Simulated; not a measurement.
CsCl-type TlI (high-temperature phase) was calculated with LDA (PAW).

Numerical settings: plane-wave cutoff 500 eV, 10×10×10 k mesh, Fermi–Dirac smearing 0.05 eV, scalar-relativistic PAW data made under PBE.

Cell (relaxed at this level):

```yaml
crystal:
  lattice:
    - [4.06311, 0.00000, 0.00000]
    - [0.00000, 4.06311, 0.00000]
    - [0.00000, 0.00000, 4.06311]
  atoms:
    - { symbol: Tl, position: [0.00000, 0.00000, 0.00000] }
    - { symbol: I, position: [0.50000, 0.50000, 0.50000] }
```

Estimate the band gap that the calculation returns.


* **band gap**: 1.11 eV (on the SCF k mesh)

Note: the volume lies 9 % below that of the published cell.

Spin–orbit coupling is not included; with these elements it can move the gap by several tenths of an eV or more.

Computed values are for the static lattice.

Computing time: very roughly 20 core-seconds.
